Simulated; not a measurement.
Starting geometry of a relaxation of a model of amorphous C95H4 on diamond (001), as a relaxation without the moments of this run left it. It is a model cell: composition and starting density were chosen by hand.

```yaml
crystal:
  lattice:
    - [7.57640, 0.00000, 0.00000]
    - [0.00000, 7.57640, 0.00000]
    - [0.00000, 0.00000, 24.56908]
  atoms:
    - { symbol: C, position: [0.00964, 0.99790, 0.01518] }
    - { symbol: C, position: [0.99881, 0.33142, 0.01617] }
    - { symbol: C, position: [0.99573, 0.66031, 0.01525] }
    - { symbol: C, position: [0.32650, 0.00333, 0.01393] }
    - { symbol: C, position: [0.32983, 0.32189, 0.01729] }
    - { symbol: C, position: [0.34323, 0.66174, 0.01259] }
    - { symbol: C, position: [0.66980, 0.00364, 0.01046] }
    - { symbol: C, position: [0.66922, 0.32559, 0.01278] }
    - { symbol: C, position: [0.66826, 0.66131, 0.00857] }
    - { symbol: C, position: [0.00660, 0.16206, 0.04975] }
    - { symbol: C, position: [0.00417, 0.49632, 0.04952] }
    - { symbol: C, position: [0.00913, 0.82985, 0.04812] }
    - { symbol: C, position: [0.32438, 0.16066, 0.05162] }
    - { symbol: C, position: [0.32741, 0.49279, 0.04766] }
    - { symbol: C, position: [0.33502, 0.83017, 0.04684] }
    - { symbol: C, position: [0.67158, 0.16117, 0.04978] }
    - { symbol: C, position: [0.66552, 0.49379, 0.04777] }
    - { symbol: C, position: [0.66677, 0.83175, 0.04604] }
    - { symbol: C, position: [0.16563, 0.16124, 0.08795] }
    - { symbol: C, position: [0.16694, 0.49557, 0.08607] }
    - { symbol: C, position: [0.17046, 0.82790, 0.08530] }
    - { symbol: C, position: [0.50132, 0.16099, 0.08614] }
    - { symbol: C, position: [0.50055, 0.49571, 0.08467] }
    - { symbol: C, position: [0.50221, 0.83024, 0.08410] }
    - { symbol: C, position: [0.83502, 0.16114, 0.08623] }
    - { symbol: C, position: [0.83197, 0.49541, 0.08534] }
    - { symbol: C, position: [0.83394, 0.82954, 0.08427] }
    - { symbol: C, position: [0.16721, 0.99316, 0.12248] }
    - { symbol: C, position: [0.16663, 0.32860, 0.12276] }
    - { symbol: C, position: [0.16839, 0.66180, 0.12176] }
    - { symbol: C, position: [0.50126, 0.99421, 0.12156] }
    - { symbol: C, position: [0.50026, 0.32814, 0.12160] }
    - { symbol: C, position: [0.50066, 0.66228, 0.12082] }
    - { symbol: C, position: [0.83450, 0.99378, 0.12167] }
    - { symbol: C, position: [0.83361, 0.32815, 0.12194] }
    - { symbol: C, position: [0.83306, 0.66235, 0.12111] }
    - { symbol: C, position: [0.00027, 0.99266, 0.15839] }
    - { symbol: C, position: [0.99983, 0.32822, 0.15858] }
    - { symbol: C, position: [0.00022, 0.66158, 0.15797] }
    - { symbol: C, position: [0.33418, 0.99356, 0.15820] }
    - { symbol: C, position: [0.33391, 0.32782, 0.15834] }
    - { symbol: C, position: [0.33444, 0.66147, 0.15794] }
    - { symbol: C, position: [0.66717, 0.99375, 0.15805] }
    - { symbol: C, position: [0.66671, 0.32773, 0.15816] }
    - { symbol: C, position: [0.66661, 0.66175, 0.15779] }
    - { symbol: C, position: [0.99976, 0.15970, 0.19457] }
    - { symbol: C, position: [0.99975, 0.49411, 0.19455] }
    - { symbol: C, position: [0.99969, 0.82725, 0.19468] }
    - { symbol: C, position: [0.33390, 0.15983, 0.19442] }
    - { symbol: C, position: [0.33418, 0.49396, 0.19436] }
    - { symbol: C, position: [0.33396, 0.82771, 0.19449] }
    - { symbol: C, position: [0.66647, 0.15978, 0.19443] }
    - { symbol: C, position: [0.66649, 0.49398, 0.19433] }
    - { symbol: C, position: [0.66646, 0.82790, 0.19448] }
    - { symbol: C, position: [0.16710, 0.15929, 0.23072] }
    - { symbol: C, position: [0.16736, 0.49319, 0.23069] }
    - { symbol: C, position: [0.16699, 0.82718, 0.23088] }
    - { symbol: C, position: [0.49944, 0.15912, 0.23084] }
    - { symbol: C, position: [0.49961, 0.49319, 0.23078] }
    - { symbol: C, position: [0.49942, 0.82766, 0.23095] }
    - { symbol: C, position: [0.83279, 0.15926, 0.23084] }
    - { symbol: C, position: [0.83291, 0.49339, 0.23081] }
    - { symbol: C, position: [0.83283, 0.82736, 0.23099] }
    - { symbol: C, position: [0.16710, 0.99388, 0.26762] }
    - { symbol: C, position: [0.16676, 0.32433, 0.26695] }
    - { symbol: C, position: [0.16718, 0.66008, 0.26670] }
    - { symbol: C, position: [0.49926, 0.99395, 0.26795] }
    - { symbol: C, position: [0.49875, 0.32388, 0.26701] }
    - { symbol: C, position: [0.49920, 0.66088, 0.26669] }
    - { symbol: C, position: [0.83298, 0.99393, 0.26785] }
    - { symbol: C, position: [0.83210, 0.32421, 0.26702] }
    - { symbol: C, position: [0.83235, 0.66058, 0.26679] }
    - { symbol: C, position: [0.00153, 0.99439, 0.30413] }
    - { symbol: C, position: [0.99990, 0.32418, 0.30295] }
    - { symbol: C, position: [0.00040, 0.65993, 0.30246] }
    - { symbol: C, position: [0.33233, 0.99292, 0.30492] }
    - { symbol: C, position: [0.33259, 0.32289, 0.30377] }
    - { symbol: C, position: [0.33360, 0.65943, 0.30323] }
    - { symbol: C, position: [0.66542, 0.99321, 0.30455] }
    - { symbol: C, position: [0.66375, 0.32367, 0.30317] }
    - { symbol: C, position: [0.66422, 0.65997, 0.30272] }
    - { symbol: C, position: [0.00106, 0.16077, 0.34176] }
    - { symbol: C, position: [0.99658, 0.49081, 0.33702] }
    - { symbol: C, position: [0.00367, 0.82744, 0.33919] }
    - { symbol: C, position: [0.33150, 0.15759, 0.34287] }
    - { symbol: C, position: [0.33154, 0.49014, 0.33822] }
    - { symbol: C, position: [0.33443, 0.82558, 0.34068] }
    - { symbol: C, position: [0.66509, 0.15949, 0.34181] }
    - { symbol: C, position: [0.65986, 0.49099, 0.33745] }
    - { symbol: C, position: [0.66673, 0.82523, 0.34002] }
    - { symbol: C, position: [0.16539, 0.16183, 0.38150] }
    - { symbol: C, position: [0.16400, 0.49125, 0.37243] }
    - { symbol: C, position: [0.16983, 0.82475, 0.37731] }
    - { symbol: C, position: [0.49676, 0.15516, 0.37979] }
    - { symbol: C, position: [0.49832, 0.48978, 0.37520] }
    - { symbol: C, position: [0.50302, 0.81975, 0.37806] }
    - { symbol: C, position: [0.83525, 0.16274, 0.37760] }
    - { symbol: C, position: [0.82013, 0.49260, 0.37193] }
    - { symbol: C, position: [0.83726, 0.82421, 0.37434] }
    - { symbol: C, position: [0.97111, 0.23784, 0.73548] }
    - { symbol: C, position: [0.42327, 0.44519, 0.63720] }
    - { symbol: C, position: [0.48386, 0.36582, 0.92658] }
    - { symbol: C, position: [0.13600, 0.46961, 0.57445] }
    - { symbol: C, position: [0.09962, 0.48446, 0.63191] }
    - { symbol: C, position: [0.54593, 0.93476, 0.82017] }
    - { symbol: C, position: [0.83521, 0.54105, 0.74303] }
    - { symbol: C, position: [0.85221, 0.00055, 0.97482] }
    - { symbol: C, position: [0.99049, 0.60675, 0.43395] }
    - { symbol: C, position: [0.85555, 0.71933, 0.72010] }
    - { symbol: C, position: [0.89125, 0.17074, 0.88804] }
    - { symbol: C, position: [0.26452, 0.51599, 0.65907] }
    - { symbol: C, position: [0.48591, 0.03688, 0.91222] }
    - { symbol: C, position: [0.49411, 0.64666, 0.97620] }
    - { symbol: C, position: [0.46310, 0.06330, 0.78795] }
    - { symbol: C, position: [0.82049, 0.31971, 0.53198] }
    - { symbol: C, position: [0.35312, 0.96890, 0.45751] }
    - { symbol: C, position: [0.30053, 0.28061, 0.50392] }
    - { symbol: C, position: [0.82448, 0.34073, 0.41237] }
    - { symbol: C, position: [0.93627, 0.84782, 0.88511] }
    - { symbol: C, position: [0.22970, 0.64745, 0.80032] }
    - { symbol: C, position: [0.45096, 0.03614, 0.73185] }
    - { symbol: C, position: [0.39516, 0.23047, 0.80922] }
    - { symbol: C, position: [0.48422, 0.55631, 0.92131] }
    - { symbol: C, position: [0.50798, 0.21816, 0.89126] }
    - { symbol: C, position: [0.92280, 0.41460, 0.71556] }
    - { symbol: C, position: [0.74715, 0.89617, 0.49635] }
    - { symbol: C, position: [0.22271, 0.99537, 0.66414] }
    - { symbol: C, position: [0.94101, 0.86554, 0.49273] }
    - { symbol: C, position: [0.72793, 0.34066, 0.58513] }
    - { symbol: C, position: [0.50998, 0.98270, 0.41785] }
    - { symbol: C, position: [0.89041, 0.32344, 0.85131] }
    - { symbol: C, position: [0.72081, 0.52936, 0.79154] }
    - { symbol: C, position: [0.70094, 0.84001, 0.72843] }
    - { symbol: C, position: [0.94615, 0.41827, 0.50604] }
    - { symbol: C, position: [0.93366, 0.69285, 0.84958] }
    - { symbol: C, position: [0.84284, 0.99274, 0.41222] }
    - { symbol: C, position: [0.56587, 0.25528, 0.57598] }
    - { symbol: C, position: [0.48625, 0.28120, 0.98150] }
    - { symbol: C, position: [0.84567, 0.82837, 0.94026] }
    - { symbol: C, position: [0.41203, 0.33157, 0.59343] }
    - { symbol: C, position: [0.65389, 0.95128, 0.54487] }
    - { symbol: C, position: [0.29548, 0.97827, 0.55852] }
    - { symbol: C, position: [0.15961, 0.20207, 0.74892] }
    - { symbol: C, position: [0.32095, 0.78836, 0.48368] }
    - { symbol: C, position: [0.33363, 0.63013, 0.44657] }
    - { symbol: C, position: [0.00061, 0.96597, 0.44853] }
    - { symbol: C, position: [0.32156, 0.37518, 0.45087] }
    - { symbol: C, position: [0.28799, 0.11695, 0.70894] }
    - { symbol: C, position: [0.53592, 0.56932, 0.77476] }
    - { symbol: C, position: [0.35015, 0.98206, 0.61832] }
    - { symbol: C, position: [0.56576, 0.12944, 0.52999] }
    - { symbol: C, position: [0.74928, 0.43632, 0.63637] }
    - { symbol: C, position: [0.72569, 0.37171, 0.82860] }
    - { symbol: C, position: [0.04980, 0.74225, 0.52787] }
    - { symbol: C, position: [0.49223, 0.32804, 0.41507] }
    - { symbol: C, position: [0.91023, 0.00514, 0.85920] }
    - { symbol: C, position: [0.84236, 0.65539, 0.40496] }
    - { symbol: C, position: [0.84996, 0.66693, 0.97785] }
    - { symbol: C, position: [0.16243, 0.65333, 0.40976] }
    - { symbol: C, position: [0.55821, 0.28644, 0.83893] }
    - { symbol: C, position: [0.78192, 0.69162, 0.81987] }
    - { symbol: C, position: [0.68811, 0.96498, 0.44694] }
    - { symbol: C, position: [0.48341, 0.06043, 0.97492] }
    - { symbol: C, position: [0.64927, 0.88208, 0.59615] }
    - { symbol: C, position: [0.58062, 0.47382, 0.66745] }
    - { symbol: C, position: [0.15915, 0.34266, 0.41476] }
    - { symbol: C, position: [0.70817, 0.85832, 0.79316] }
    - { symbol: C, position: [0.41235, 0.62386, 0.81634] }
    - { symbol: C, position: [0.22857, 0.82299, 0.53247] }
    - { symbol: C, position: [0.37494, 0.09446, 0.51076] }
    - { symbol: C, position: [0.85120, 0.99995, 0.80215] }
    - { symbol: C, position: [0.48957, 0.64958, 0.40976] }
    - { symbol: C, position: [0.08182, 0.57405, 0.83490] }
    - { symbol: C, position: [0.26787, 0.35449, 0.55638] }
    - { symbol: C, position: [0.52429, 0.93830, 0.63746] }
    - { symbol: C, position: [0.86066, 0.17322, 0.94208] }
    - { symbol: C, position: [0.17212, 0.98811, 0.41897] }
    - { symbol: C, position: [0.49568, 0.88403, 0.87582] }
    - { symbol: C, position: [0.06658, 0.39400, 0.83144] }
    - { symbol: C, position: [0.66050, 0.31861, 0.44610] }
    - { symbol: C, position: [0.08671, 0.87956, 0.66855] }
    - { symbol: C, position: [0.31184, 0.59562, 0.70821] }
    - { symbol: C, position: [0.88137, 0.12269, 0.76488] }
    - { symbol: C, position: [0.98363, 0.40620, 0.44587] }
    - { symbol: C, position: [0.84513, 0.32780, 0.97875] }
    - { symbol: C, position: [0.68525, 0.24077, 0.49550] }
    - { symbol: C, position: [0.56916, 0.93250, 0.69836] }
    - { symbol: C, position: [0.03040, 0.56130, 0.53530] }
    - { symbol: C, position: [0.93340, 0.45977, 0.65704] }
    - { symbol: C, position: [0.18757, 0.67599, 0.74379] }
    - { symbol: C, position: [0.49309, 0.55029, 0.71983] }
    - { symbol: C, position: [0.47108, 0.67990, 0.87549] }
    - { symbol: C, position: [0.21052, 0.27685, 0.79900] }
    - { symbol: C, position: [0.03228, 0.77033, 0.71492] }
    - { symbol: H, position: [0.33314, 0.23577, 0.68620] }
    - { symbol: H, position: [0.73185, 0.76765, 0.60536] }
    - { symbol: H, position: [0.70897, 0.82285, 0.92522] }
    - { symbol: H, position: [0.03591, 0.82813, 0.62979] }
```

The numbers are results of PBE, scalar-relativistic without spin-orbit coupling (plane waves to 420 eV, PAW), not measurements. Sampling: a 2×2×1 Γ-centred mesh; Fermi-Dirac width 0.01 eV; collinear spin, started from moments on atoms (at the end a net moment of 1.7 μB, with unpaired spins of both signs, a broken-symmetry state; no other order was tried). The cell may change along c alone.

Cut-offs for bonds: C-C 1.78 Å, C-H 1.28 Å, H-H 0.90 Å.

**Question.** What does the relaxation do?

**Answer.** The energy falls by 0 meV/atom in 6 steps, and the largest force component goes from 0.54 to 0.022 eV/Å. Self-consistency was reached. The volume changes by +0.1 %, to 1411.5 Å³ (the energy change holds a step of up to some meV/atom where a fresh plane-wave basis is taken at the new cell). Stress components of up to 4.7 GPa stay. Mean coordination at one set of cut-offs (metal atoms count anions alone where O, N, F or Cl are present; crystal and film together): C 3.57 to 3.57, H 1.00 to 1.00.

**Question.** How do the atoms move (Å, apart from the cell's own change and a common shift)?

**Answer.** 
| atom | dx | dy | dz |
|---|---|---|---|
| C6 | -0.05 | -0.01 | 0.01 |
| C3 | 0.04 | -0.01 | 0.00 |
| C140 | 0.00 | 0.03 | -0.02 |
| C123 | -0.01 | 0.03 | -0.01 |
| C170 | -0.03 | 0.00 | -0.01 |
| C14 | 0.01 | 0.01 | 0.03 |
| C145 | 0.00 | -0.03 | -0.01 |
| C142 | -0.03 | 0.01 | -0.01 |
| C147 | 0.01 | 0.03 | -0.01 |
| C169 | 0.00 | -0.03 | -0.01 |
| C2 | 0.03 | 0.00 | 0.00 |
| C9 | 0.01 | -0.02 | 0.01 |
| C151 | -0.02 | 0.00 | -0.01 |
| C188 | -0.02 | -0.01 | 0.00 |
| C144 | 0.01 | -0.02 | 0.01 |
| C101 | 0.00 | 0.02 | -0.01 |
| C158 | 0.01 | -0.02 | 0.00 |
| C174 | 0.00 | 0.02 | 0.00 |
| C193 | 0.01 | 0.02 | 0.00 |
| C154 | -0.01 | -0.02 | -0.01 |
| C168 | 0.00 | 0.02 | -0.01 |
| C143 | 0.01 | 0.02 | 0.00 |
| H198 | 0.02 | 0.00 | 0.00 |
| C127 | 0.00 | 0.02 | 0.00 |
| C115 | -0.01 | -0.02 | -0.01 |
| C113 | -0.01 | 0.02 | -0.01 |
| H195 | 0.01 | 0.02 | 0.00 |
| C103 | -0.01 | -0.02 | 0.00 |
| C15 | -0.02 | 0.00 | 0.00 |
| C148 | 0.00 | 0.02 | 0.00 |
| C192 | 0.00 | 0.02 | -0.01 |
| C179 | 0.01 | 0.02 | -0.01 |
| C186 | -0.01 | -0.01 | -0.01 |
| C20 | 0.01 | 0.00 | 0.02 |
| C117 | -0.01 | 0.01 | -0.01 |
| C153 | 0.01 | 0.02 | 0.00 |
| C100 | 0.01 | 0.02 | 0.00 |
| C137 | -0.01 | 0.01 | -0.01 |
| C160 | 0.02 | 0.00 | 0.00 |
| C105 | 0.01 | 0.02 | 0.00 |
| C134 | -0.01 | -0.01 | 0.00 |
| C167 | 0.01 | 0.02 | 0.00 |
| C141 | -0.02 | -0.01 | -0.01 |
| C11 | 0.01 | 0.00 | 0.01 |
| C120 | 0.01 | 0.02 | 0.00 |
| C5 | -0.01 | 0.01 | 0.01 |
| C122 | 0.01 | 0.02 | 0.00 |
| C178 | 0.00 | 0.02 | -0.01 |
| C185 | 0.01 | 0.01 | 0.00 |
| C161 | 0.01 | 0.01 | -0.01 |
| C124 | 0.01 | 0.01 | 0.00 |
| C183 | 0.01 | 0.01 | 0.00 |
| C102 | 0.00 | 0.01 | -0.01 |
| C111 | 0.00 | 0.01 | -0.01 |
| C138 | -0.01 | 0.01 | 0.00 |
| C133 | 0.00 | 0.02 | 0.00 |
| C132 | 0.00 | 0.02 | 0.00 |
| C114 | 0.00 | 0.02 | 0.00 |
| C171 | 0.01 | 0.01 | 0.00 |
| C135 | 0.01 | 0.01 | -0.01 |
| C173 | 0.01 | 0.01 | 0.00 |
| C131 | 0.01 | 0.01 | 0.00 |
| C106 | 0.00 | 0.01 | -0.01 |
| C191 | -0.01 | -0.01 | 0.00 |
| C181 | 0.01 | 0.01 | 0.00 |
| C164 | -0.01 | -0.01 | -0.01 |
| C23 | 0.00 | -0.01 | 0.01 |
| C149 | 0.00 | 0.01 | 0.00 |
| C109 | 0.00 | 0.01 | -0.01 |
| H196 | -0.01 | 0.00 | -0.01 |
| C175 | -0.01 | -0.01 | -0.01 |
| C163 | -0.01 | 0.01 | 0.00 |
| C12 | -0.01 | -0.01 | 0.01 |
| C112 | 0.00 | 0.01 | 0.00 |
| C182 | 0.00 | -0.01 | 0.00 |
| C26 | 0.01 | -0.01 | 0.01 |
| C110 | 0.00 | 0.01 | 0.00 |
| C129 | -0.01 | -0.01 | -0.01 |
| C176 | 0.01 | 0.01 | 0.00 |
| C125 | 0.00 | 0.01 | 0.00 |
| C146 | 0.00 | -0.01 | 0.00 |
| C119 | 0.00 | 0.01 | 0.00 |
| C177 | 0.00 | -0.01 | 0.00 |
| C156 | 0.00 | 0.01 | 0.00 |
| C24 | -0.01 | -0.01 | -0.01 |
| C116 | -0.01 | -0.01 | 0.00 |
| C139 | 0.01 | -0.01 | 0.00 |
| C29 | 0.00 | 0.00 | 0.01 |
| C4 | -0.01 | 0.00 | 0.00 |
| C21 | -0.01 | 0.00 | 0.01 |
| C30 | 0.00 | 0.00 | 0.01 |
| C108 | 0.00 | -0.01 | -0.01 |
| H197 | 0.01 | 0.00 | -0.01 |
| C17 | 0.01 | 0.00 | 0.01 |
| C152 | 0.00 | -0.01 | 0.00 |
| C159 | 0.00 | -0.01 | 0.00 |
| C194 | 0.00 | 0.01 | 0.00 |
| C128 | -0.01 | -0.01 | 0.00 |
| C41 | 0.00 | -0.01 | 0.01 |
| C38 | 0.00 | -0.01 | 0.01 |
| C121 | 0.00 | 0.01 | 0.00 |
| C32 | 0.00 | 0.00 | 0.01 |
| C155 | 0.00 | 0.01 | -0.01 |
| C95 | 0.00 | 0.00 | -0.01 |
| C19 | 0.00 | 0.00 | 0.01 |
| C44 | 0.00 | -0.01 | 0.00 |
| C92 | 0.00 | -0.01 | 0.00 |
| C172 | 0.00 | -0.01 | 0.00 |
| C18 | 0.00 | -0.01 | 0.00 |
| C91 | 0.00 | -0.01 | 0.00 |
| C93 | 0.00 | -0.01 | 0.00 |
| C35 | 0.00 | 0.00 | 0.01 |
| C39 | 0.00 | 0.00 | 0.01 |
| C36 | 0.00 | -0.01 | 0.00 |
| C126 | -0.01 | 0.00 | 0.00 |
| C31 | 0.00 | -0.01 | 0.00 |
| C10 | 0.00 | 0.00 | 0.01 |
| C42 | 0.00 | 0.00 | 0.01 |
| C189 | -0.01 | 0.00 | 0.00 |
| C46 | 0.00 | 0.00 | 0.00 |
| C165 | -0.01 | 0.00 | 0.00 |
| C28 | 0.00 | 0.00 | 0.01 |
| C49 | 0.00 | -0.01 | 0.00 |
| C50 | 0.00 | 0.00 | 0.00 |
| C47 | 0.00 | 0.00 | 0.00 |
| C61 | 0.00 | -0.01 | 0.00 |
| C27 | 0.00 | -0.01 | 0.00 |
| C58 | 0.00 | -0.01 | 0.00 |
| C55 | 0.00 | -0.01 | 0.00 |
| C190 | 0.00 | 0.00 | -0.01 |
| C184 | 0.00 | -0.01 | 0.00 |
| C1 | 0.00 | 0.00 | 0.00 |
| C166 | 0.00 | 0.00 | 0.00 |
| C43 | 0.00 | -0.01 | 0.00 |
| C52 | 0.00 | -0.01 | 0.00 |
| C33 | 0.00 | 0.00 | 0.00 |
| C53 | 0.00 | 0.00 | 0.00 |
| C71 | 0.00 | -0.01 | 0.00 |
| C74 | 0.00 | -0.01 | 0.00 |
| C56 | 0.00 | 0.00 | 0.00 |
| C107 | 0.01 | 0.00 | 0.00 |
| C67 | 0.00 | 0.00 | 0.00 |
| C70 | 0.00 | 0.00 | 0.00 |
| C59 | 0.00 | 0.00 | 0.00 |
| C65 | 0.00 | -0.01 | 0.00 |
| C68 | 0.00 | 0.00 | 0.00 |
| C82 | 0.00 | -0.01 | 0.00 |
| C79 | 0.00 | 0.00 | 0.00 |
| C40 | 0.00 | 0.00 | 0.00 |
| C37 | 0.00 | 0.00 | 0.00 |
| C73 | 0.00 | 0.00 | 0.00 |
| C62 | 0.00 | 0.00 | 0.00 |
| C85 | 0.00 | -0.01 | 0.00 |
| C90 | 0.00 | 0.00 | 0.00 |
| C51 | 0.00 | 0.00 | 0.00 |
| C64 | 0.00 | 0.00 | 0.00 |
| C76 | 0.00 | 0.00 | 0.00 |
| C45 | 0.00 | 0.00 | 0.00 |
| C157 | 0.00 | 0.00 | 0.00 |
| C84 | 0.00 | 0.00 | 0.00 |
| C77 | 0.00 | -0.01 | 0.00 |
| C130 | 0.00 | 0.00 | 0.00 |
| C48 | 0.00 | 0.00 | 0.00 |
| C96 | 0.00 | 0.00 | 0.00 |
| C83 | 0.00 | -0.01 | 0.00 |
| C98 | 0.00 | 0.00 | 0.00 |
| C87 | 0.00 | -0.01 | 0.00 |
| C80 | 0.00 | 0.00 | 0.00 |
| C60 | 0.00 | 0.00 | 0.00 |
| C99 | 0.00 | 0.00 | 0.00 |
| C97 | 0.00 | 0.00 | 0.00 |
| C57 | 0.00 | 0.00 | 0.00 |
| C118 | 0.00 | 0.00 | 0.00 |
| C136 | 0.00 | 0.00 | 0.00 |
| C88 | 0.00 | 0.00 | 0.00 |
| C69 | 0.00 | 0.00 | 0.00 |
| C187 | 0.00 | 0.00 | 0.00 |
| C63 | 0.00 | 0.00 | 0.00 |
| C54 | 0.00 | 0.00 | 0.00 |
| C34 | 0.00 | 0.00 | 0.00 |
| C86 | 0.00 | 0.00 | 0.00 |
| C75 | 0.00 | 0.00 | 0.00 |
| C104 | 0.00 | 0.00 | 0.00 |
| C13 | 0.00 | 0.00 | 0.00 |
| C66 | 0.00 | 0.00 | 0.00 |
| C89 | 0.00 | 0.00 | 0.00 |
| C78 | 0.00 | 0.00 | 0.00 |
| C81 | 0.00 | 0.00 | 0.00 |
| C180 | 0.00 | 0.00 | 0.00 |
| C72 | 0.00 | 0.00 | 0.00 |
| C22 | 0.00 | 0.00 | 0.00 |
| C8 | 0.00 | 0.00 | 0.00 |
| C162 | 0.00 | 0.00 | 0.00 |
| C25 | 0.00 | 0.00 | 0.00 |
| C94 | 0.00 | 0.00 | 0.00 |
| C150 | 0.00 | 0.00 | 0.00 |
| C7 | 0.00 | 0.00 | 0.00 |
| C16 | 0.00 | 0.00 | 0.00 |
